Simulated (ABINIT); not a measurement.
## σyy against uniaxial strain in zinc-blende BN (space group 216): C12 (ABINIT, LDA)

```xyz
2
Lattice="0.0000 1.7908 1.7908 1.7640 0.0000 1.7908 1.7640 1.7908 0.0000" Properties=species:S:1:pos:R:3 pbc="T T T"
B      0.0000     0.0000     0.0000
N      2.6459     2.6862     2.6862
```

Computed with LDA (PW92), norm-conserving pseudopotentials (PseudoDojo nc-sr-04 LDA standard) (plane waves; ABINIT 10.0.3). Settings: pseudos = [B.upf, N.upf]; ecut = 55 Ha; occopt = 3; tsmear = 0.01 eV; ngkpt = 18 18 18; nshiftk = 1; shiftk = 0 0 0; potentials = PseudoDojo nc-sr-04 LDA standard; nband = 9; kptopt = 1; nstep = 60; toldfe = 1e-09 Ha. The cell above is the first row's. The rows stretch one cube axis (x) by the strain ε and hold the other two. Stress is positive in tension. In all rows fractional positions and the k mesh are held.

| ε (%) | σyy (GPa) |
|---|---|
| -1.5 | ? |
| -1.0 | -1.97 |
| -0.5 | -0.96 |
| 0.0 | 0.01 |
| 0.5 | 0.94 |
| 1.0 | 1.82 |
| 1.5 | 2.66 |
| 2.0 | 3.45 |

**Question.** Fit σyy against ε with a parabola, and predict the withheld value at ε = -1.5.

**Answer.** Least squares gives σyy = 0.012 + 1.8960·ε - 0.0881·ε². Residuals (row less fit): 0.002, -0.002, -0.002, 0.002, 0.000, 0.002, -0.002; standard error 0.002 (degrees of freedom: 4). The slope at ε = 0, 1.8960 GPa per cent, gives C12 ≈ 100 × 1.8960 = 190 GPa, for the static lattice. At the withheld row, σyy = 0.012 + 1.8960 × (-1.5) - 0.0881 × (-1.5)² = -3.030 GPa. The calculation gives -3.04 GPa, 0.010 GPa below the prediction (0.2 % of the range of σyy in the table). The row lies outside the fitted rows, so this is an extrapolation.

Carrying the step between the two nearest rows on in a straight line would have given -2.98, off by 0.06; series whose last step already gives the withheld value aren't shown. The reference cell has the volume at which an earlier scan in this program and functional put its minimum by a fit. The runs keep the symmetry of the cell, so they don't test it for distortions. The unstrained cell stands at a pressure of -0.01 GPa, and the constants belong to that pressure. By symmetry this strain leaves no force on the atoms; the largest in the rows is 0.000 eV/Å. Cutoffs and mesh are single choices, not tested for convergence of this quantity. Series with a scatter that would blur these digits, or in which a gap closes, are not shown. Strain series were run only where this level's volume lies within 10 % of a first guess from the measured size.
